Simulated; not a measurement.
Abridged unnamed-code output:

```
Pseudopotential: Si, paw, valence charge 4
Pseudopotential: O, paw, valence charge 6
Crystal: 6 atoms, lattice volume = 67.062 Å³
Basis set: ecut = 420 eV, 1311 PW (Γ), exchange–correlation on 40×40×108 points (8 copies of the dense FFT grid, shifted against one another)
Bands: 22, of which v1, the nominal top of the filled ones, is band 16 counted from 1 (15 counted from 0)
Symmetry: 16 space group operations
k-points: 45 of 256
Functional: x = pbe(κ = 0.804, μ = 0.2195149727645171), c = pbe(β = 0.06672455060314922), warm-up for x = pbe(κ = 0.804, μ = 0.2195149727645171) + 0.25 (exact …
SCF iter   1: F=—  HF=-3546.579903 eV  |F-HF|=—  |Δ(HF+E_count)|=         —  Δρ=1.53e-3  dr2=4.31e-4  ethr=1.77e-3  ⟨swp⟩=2.0  Hψ=7031  notcnv=0
SCF iter   2: F=-3546.581744 eV  HF=-3546.581277 eV  |F-HF|=4.67e-4  |Δ(HF+E_count)|=   1.37e-3  Δρ=7.89e-4  dr2=9.66e-5  ethr=1.35e-6  ⟨swp⟩=5.3  Hψ=3258  notcnv=0  defer=28
SCF 1 stopped early in 2 iterations: F = -3546.581744 eV  dr2 = 9.66e-5
Crystal: 6 atoms, lattice volume = 67.062 Å³
Functional: x = pbe(κ = 0.804, μ = 0.2195149727645171) + 0.25 (exact − pbe) at short range (hse, ω = 0.20786987370883472 Å⁻¹), c = pbe(β = 0.06672455060314922); HSE06 as pw.x's `hse` composes it (authors' and Libxc's form: `xc: wpbeh`)
SCF iter   1: F=—  HF=-3547.136578 eV  |F-HF|=—  |Δ(HF+E_count)|=         —  Δρ=7.79e-3  dr2=3.28e-2  ethr=3.02e-6  ⟨swp⟩=7.7  Hψ=4937  notcnv=0
SCF iter   2: F=—  HF=-3547.126120 eV  |F-HF|=—  |Δ(HF+E_count)|=   1.05e-2  Δρ=4.34e-3  dr2=5.12e-3  ethr=3.02e-6  ⟨swp⟩=4.1  Hψ=3639  notcnv=0
SCF 2 stopped early in 6 iterations: F = -3547.135545 eV  dr2 = 3.40e-6
Crystal: 6 atoms, lattice volume = 67.062 Å³
SCF iter   1: F=—  HF=-3547.135587 eV  |F-HF|=—  |Δ(HF+E_count)|=         —  Δρ=5.40e-5  dr2=9.95e-7  ethr=3.54e-7  ⟨swp⟩=5.1  Hψ=2337  notcnv=0
SCF iter   2: F=—  HF=-3547.135587 eV  |F-HF|=—  |Δ(HF+E_count)|=   3.62e-7  Δρ=2.29e-5  dr2=2.31e-7  ethr=2.64e-9  ⟨swp⟩=4.0  Hψ=2846  notcnv=0
SCF 3 converged in 3 iterations: F = -3547.135587 eV  dr2 = 3.37e-8
Free energy (F): -3547.135587 eV
Internal energy: -3547.135587 eV  (E = F + TS)
E sigma→0 (E₀):  -3547.135587 eV
Fermi energy:    6.145511 eV
```

Problem. The crystal is a hypothetical SiO₂ phase (space group P4_2/nmc, No. 137), stretched in the plane normal to z by a linear strain of 0.0288 and relaxed out of plane with PBEsol before this run. Read from the output what was computed, and what the main results are.

Solution. A single-point energy of the strained SiO₂ crystal, 6 atoms in the cell. The energy is from Kohn–Sham DFT with the HSE06 functional, run in the unnamed code with PAW and 420 eV plane waves, spin-orbit coupling left out. The last SCF converged to F = -3547.135587 eV, or -591.1893 eV per atom. The total energy compares only with runs of the same code, potentials and settings.

The structure was not relaxed again with HSE06, and its stability was not tested.
